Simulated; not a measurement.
The structure below was relaxed with the program, PBE-D3(BJ), PAW, cutoff 420 eV, no spin-orbit coupling, earlier PAW set.

Space group P6₃/mmc (No. 194); a = 3.5689 Å, b = 3.5689 Å, c = 10.4186 Å, α = 90.00°, β = 90.00°, γ = 120.00°

```tsv
atom	site	symmetry	x	y	z
As	4f	3m.	0.6667	0.3333	0.0671
```

### Question
Write out a cell with all atoms.

### Answer
```xyz
4
Lattice="3.5689 0.0000 0.0000 -1.7844 3.0907 0.0000 0.0000 0.0000 10.4186" Properties=species:S:1:pos:R:3 pbc="T T T"
As     1.7844     1.0302     4.5099
As     0.0000     2.0605     5.9087
As     0.0000     2.0605     9.7192
As     1.7844     1.0302     0.6994
```
This is the conventional cell.

Whether these cells are dynamically stable was not tested. The cell was made from As in the A7 type structure (space group R-3m, No. 166; layered) by this change: the layers are restacked (two layers a cell, second turned by 180° and shifted by a/√3 the other way, start P6_3/mmc; a/√3 is a third of the long diagonal of a hexagonal layer's cell, and shifts in brackets are in units of the in-plane vectors) and relaxed.
